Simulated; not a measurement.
## ZnTe, response to strain

Base system: ZnTe in the zinc blende structure (space group F-43m, No. 216; a = 6.179 Å). Axes: x, y, z lie along the cube axes.

Strains are applied to the cell and any free atomic positions relax; under biaxial strain the out-of-plane vector relaxes too.

Levels (PAW): PBE (420 eV, no SOC); PBEsol (420 eV, scalar-relativistic without spin-orbit coupling).

The base cell above is that of PBE; each level relaxes its own structures.

```json
[
 {"case": "biaxial strain +1.06 %, plane normal [001], relaxed out of plane", "shift of the gap caused by the change, PBE": "-0.10 eV", "shift of the gap caused by the change, PBEsol": "-0.10 eV"},
 {"case": "biaxial strain +2.56 %, plane normal [001], relaxed out of plane", "shift of the gap caused by the change, PBE": "-0.23 eV", "shift of the gap caused by the change, PBEsol": "-0.23 eV"},
 {"case": "biaxial strain −2.08 %, plane normal [110], relaxed out of plane", "shift of the gap caused by the change, PBE": "+0.02 eV", "shift of the gap caused by the change, PBEsol": "0.00 eV"},
 {"case": "biaxial strain +1.93 %, plane normal [110], relaxed out of plane", "shift of the gap caused by the change, PBE": "-0.23 eV", "shift of the gap caused by the change, PBEsol": "-0.26 eV"},
 {"case": "biaxial strain −2.46 %, plane normal [111], relaxed out of plane", "shift of the gap caused by the change, PBE": "+0.05 eV", "shift of the gap caused by the change, PBEsol": "+0.02 eV"},
 {"case": "biaxial strain −2.35 %, plane normal [111], relaxed out of plane", "shift of the gap caused by the change, PBE": "+0.05 eV", "shift of the gap caused by the change, PBEsol": "+0.03 eV"},
 {"case": "isotropic strain −2.62 %", "shift of the gap caused by the change, PBE": "+0.38 eV", "shift of the gap caused by the change, PBEsol": "+0.39 eV"},
 {"case": "isotropic strain +0.78 %", "shift of the gap caused by the change, PBE": "-0.10 eV", "shift of the gap caused by the change, PBEsol": "-0.11 eV"},
 {"case": "isotropic strain +2.12 %", "shift of the gap caused by the change, PBE": "-0.28 eV", "shift of the gap caused by the change, PBEsol": "-0.29 eV"},
 {"case": "uniaxial strain ε_xx = −2.72 %", "shift of the gap caused by the change, PBE": "+0.06 eV", "shift of the gap caused by the change, PBEsol": "+0.06 eV"},
 {"case": "uniaxial strain ε_zz = −2.75 %", "shift of the gap caused by the change, PBE": "+0.06 eV", "shift of the gap caused by the change, PBEsol": "+0.06 eV"},
 {"case": "tensor shear ε_yz = +0.73 %", "shift of the gap caused by the change, PBE": "-0.04 eV", "shift of the gap caused by the change, PBEsol": "-0.05 eV"}
]
```

The two levels differ by at most about 0.03 eV. Near ties aside, they put the cases in the same order.

A biaxial case was relaxed in a doubled cell and then solved in the primitive one. With Te present, leaving out spin-orbit coupling can change the band edges. No phonon test of stability was made.
